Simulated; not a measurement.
Starting structure for a constructed model of the (0001) surface of hcp Ru, a layer of Au in place of the third plane (bottom of the slab: a bare face, its two planes held).

```
CELL_PARAMETERS angstrom
      2.72140     0.00000     0.00000
     -1.36070     2.35680     0.00000
      0.00000     0.00000    27.00000
ATOMIC_POSITIONS crystal
  Ru 0.66667 0.33333 0.30347
  Ru 0.33333 0.66667 0.38297
  Ru 0.66667 0.33333 0.46247
  Au 0.33333 0.66667 0.53975
  Ru 0.66667 0.33333 0.61703
  Ru 0.33333 0.66667 0.69653
```

Method: PBE (plane waves to 420 eV, PAW).

Model: 6-atom slab, 10.6 Å thick at the start with caps and adatoms (thin: gaps and levels are the slab's own), 16x16x1 mesh, Fermi-Dirac 0.1 eV, dipole correction, 2 atoms held, the rest relaxed; held to the start's symmetry, so lower structures may exist; no spin, no spin-orbit, no U. Held atoms (counted from 1): 1, 2.

Problem. Which atoms move most when this structure relaxes, how far, and what energy is gained?

Solution. the energy falls by 1.04 eV. In PBE it is, or lies within 0.01 eV a 1x1 cell of, the lowest of the 2 structures of its composition computed so far; subsurface sites and larger cells were not tried. Moves over a fifth of the largest (Å, atoms counted from 1):

```csv
atom,Δx,Δy,Δz
Ru5,0.00,0.00,0.68
Ru6,0.00,0.00,0.54
Au4,0.00,0.00,0.30
```

Path of the relaxation:

```tsv
step	E − E_final (eV)	largest force component (eV/Å)
1	1.038	4.057
2	0.300	0.942
3	0.115	0.329
4	0.019	0.136
5	0.000	0.021
6	0.000	0.008
```
